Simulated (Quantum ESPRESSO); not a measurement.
Worked example: self-consistent single point of a sheet of PtS2 (3 atoms in the cell) in Quantum ESPRESSO.

Method: LDA (PZ), GBRV 1.5 ultrasoft (LDA) pseudopotentials (plane waves; Quantum ESPRESSO 7.5).

```
PtS2
1.0
    3.43474     0.00000     0.00000
   -1.71737     2.97457     0.00000
    0.00000     0.00000    16.79262
Pt S
1 2
Cartesian
 -0.05517  -0.00180   8.39373
  0.02913   1.95801   9.77035
  1.74340   1.01836   7.02486
```

Reference input (self-consistent single point, DFT, PBE, plane waves, SSSP 1.1.2 efficiency (PBE) pseudopotentials): ecutwfc = 40 Ry; ecutrho = 320 Ry; occupations = smearing; smearing = gauss; degauss = 0.019992 Ry; potentials = {Pt: pt_pbe_v1.4.uspp.F.UPF, S: s_pbe_v1.4.uspp.F.UPF}; K_POINTS = automatic 8 8 1 0 0 0; conv_thr = 1e-09 Ry; mixing_beta = 0.3. This run's input differs from it in these lines:

```diff
@@ -24,4 +24,4 @@
 ATOMIC_SPECIES
-Pt   195.0840  pt_pbe_v1.4.uspp.F.UPF
-S     32.0600  s_pbe_v1.4.uspp.F.UPF
+Pt   195.0840  pt_lda_v1.4.uspp.F.UPF
+S     32.0600  s_lda_v1.4.uspp.F.UPF
 ATOMIC_POSITIONS crystal
```

Log, with long lists cut:

```
     Self-consistent Calculation

     iteration #  1     ecut=    40.00 Ry     beta= 0.30

     negative rho (up, down):  1.747E-01 0.000E+00

     total energy              =    -258.56043150 Ry
     estimated scf accuracy    <       1.97696934 Ry

     iteration #  2     ecut=    40.00 Ry     beta= 0.30

     negative rho (up, down):  1.743E-01 0.000E+00

     total energy              =    -259.00586942 Ry
     estimated scf accuracy    <       0.34793202 Ry

     iteration #  3     ecut=    40.00 Ry     beta= 0.30

     negative rho (up, down):  1.721E-01 0.000E+00

     total energy              =    -259.03041696 Ry
     estimated scf accuracy    <       0.03648101 Ry

   [... 11 blocks of this kind left out ...]

     iteration # 15     ecut=    40.00 Ry     beta= 0.30

     negative rho (up, down):  1.707E-01 0.000E+00

     total energy              =    -259.04615624 Ry
     estimated scf accuracy    <          1.1E-09 Ry

     iteration # 16     ecut=    40.00 Ry     beta= 0.30

     negative rho (up, down):  1.707E-01 0.000E+00
     End of self-consistent calculation

     the Fermi energy is    -0.4115 ev

!    total energy              =    -259.04615624 Ry
     estimated scf accuracy    <          4.0E-10 Ry
     smearing contrib. (-TS)   =      -0.00000644 Ry
     internal energy E=F+TS    =    -259.04614980 Ry

     convergence has been achieved in  16 iterations

     negative rho (up, down):  1.707E-01 0.000E+00

     Forces acting on atoms (cartesian axes, Ry/au):

     atom    1 type  1   force =     0.04992660    0.00196786    0.00212675
     atom    2 type  2   force =    -0.02531816    0.00556603   -0.05531913
     atom    3 type  2   force =    -0.02460844   -0.00753390    0.05319238

     Total force =     0.098616     Total SCF correction =     0.000059

     negative rho (up, down):  1.707E-01 0.000E+00
          total   stress  (Ry/bohr**3)                   (kbar)     P=      -19.92
  -0.00009305   0.00000079  -0.00000191          -13.69        0.12       -0.28
   0.00000079  -0.00006320   0.00002931            0.12       -9.30        4.31
  -0.00000191   0.00002931  -0.00024999           -0.28        4.31      -36.77

   JOB DONE.
```

The run converged in 16 iterations. Against the reference run the largest force goes from 1.335 to 1.571 eV/Å and the gap on the mesh goes from 1.350 to 1.262 eV. The full log also holds: “c_bands:  1 eigenvalues not converged”.

The starting cell was generated: these elements placed on a structure prototype, without a prior relaxation; it need not be a known phase or ordering of this composition. Its atoms were displaced at random. Spin-orbit coupling is off. Forces in this geometry exceed 1 eV/Å.

Cost on one core of a shared machine: roughly 2 min.
